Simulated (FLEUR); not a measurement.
A short convergence ladder for zinc-blende BN (R3m with one atom moved off its site, 2 atoms in the cell)

```yaml
crystal:
  lattice:
    - [0.00000, 1.79846, 1.79846]
    - [1.79846, 0.00000, 1.79846]
    - [1.79846, 1.79846, 0.00000]
  atoms:
    - { symbol: B, position: [0.00803, 0.00803, 0.00803] }
    - { symbol: N, position: [0.25000, 0.25000, 0.25000] }
```

Base method: PBE, all-electron FLAPW (FLEUR), scalar-relativistic valence run with FLEUR.

Base settings: Kmax = 4.5 1/bohr; GmaxXC = 13.5 1/bohr; xcFunctional = pbe; jspins = 1; l_soc = F; mode = hist; fermiSmearingEnergy = 0.00073499 Htr; mesh (inpgen div1-3) = 8 8 8; inpgen gamma flag = true; Gmax = 13.5 1/bohr.

**The width of Fermi-Dirac smearing**

The mesh stays at the base's, so the ladder's end is converged at best in this setting alone.

Zinc-blende BN is a wide-gap insulator, so widths far below the gap leave the occupations, and with them the energy, practically unchanged.

Only energies are tabulated.

```tsv
fermiSmearingEnergy	free energy less the last step's (meV/atom)	energy extrapolated to zero width less the last step's (meV/atom)
0.0367493 Htr	-19.20	27.53
0.0183747 Htr	-0.31	0.65
0.00734986 Htr	0.00	0.00
0.00367493 Htr	0.00	0.00
```

Widest fermiSmearingEnergy that holds the free energy within 0.5 meV/atom of the last step, with all finer ones: 0.0183747 Htr; the step before is off by 19 meV/atom.

Widest fermiSmearingEnergy that holds the energy extrapolated to zero width within 2 meV/atom of the last step, with all finer ones: 0.0183747 Htr; the step before is off by 28 meV/atom.

On the base run: the starting cell has typed, rounded lattice constants, without a prior relaxation at this level. Its lattice was rescaled by up to half a per cent. One atom was moved a little off its site on purpose. Values depend on the basis (sphere radii, cutoffs, local orbitals), which need not be converged.
